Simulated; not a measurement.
**Parameter sweep on ZrO₂ (P2_1/c, 12 atoms in the cell)**

```
ZrO2
1.0
    5.09730     0.00000     0.00000
    0.00000     5.17060     0.00000
   -0.86425     0.00000     5.19974
Zr O
4 8
Direct
  0.72369   0.95785   0.79040
  0.27631   0.04215   0.20960
  0.27631   0.45785   0.70960
  0.72369   0.54215   0.29040
  0.06921   0.16629   0.84383
  0.93079   0.83371   0.15617
  0.93079   0.66629   0.65617
  0.06921   0.33371   0.34383
  0.55070   0.25742   0.02140
  0.44930   0.74258   0.97860
  0.44930   0.75742   0.47860
  0.55070   0.24258   0.52140
```

Base run A: PBE, PAW files, self-consistent single point.

Its settings: kpoints.mp_grid.grid = 3 3 3; hamiltonian.xc = pbe; hamiltonian.pseudopotentials = {kind: paw} (the program's default PAW files); scf.occupations.method = fixed.

The starting cell comes from a database of computed structures (which also holds hypothetical and non-ambient phases and stackings), without a prior relaxation at this level. Its lattice was rescaled by a random factor within 2.5 % of one. In the base run, with a pressure of about 12 GPa the cell is away from its equilibrium volume at this level. The program's pressure includes its estimate of the finite-basis (Pulay) stress.

ΔF is the free energy per atom less that of run A. 

Runs:
- B: 2 x 1 x 1 supercell, mesh divided and rounded up; kpoints.mp_grid.grid: 3 3 3 → 2 3 3
- C: 1 x 2 x 1 supercell, mesh divided and rounded up; kpoints.mp_grid.grid: 3 3 3 → 3 2 3
- D: 1 x 1 x 2 supercell, mesh divided and rounded up; kpoints.mp_grid.grid: 3 3 3 → 3 3 2

```csv
run,ΔF (meV/atom),pressure (GPa),largest force (eV/Å),gap on the mesh (eV),k-points,valence electrons
A,0.00,11.78,0.241,3.899,10,96
B,0.04,11.78,0.241,3.779,8,192
C,-0.05,11.78,0.241,3.899,10,192
D,-0.03,11.78,0.241,3.866,8,192
```

Run B against A: The free energy is nearly the same (within 1 meV/atom), the pressure stays at 11.78 GPa, the largest force stays at 0.241 eV/Å and the gap on the mesh goes from 3.899 to 3.779 eV. The crystal is the same: the gap moves only because 2 points along the doubled axis match 4 along the original one, not 3, so that other k-points are sampled.

Run D against A: The free energy stays essentially unchanged (within 1 meV/atom), the pressure stays at 11.78 GPa, the largest force stays at 0.241 eV/Å and the gap on the mesh goes from 3.899 to 3.866 eV, again only through the k-points sampled.

Keys are those of the program.
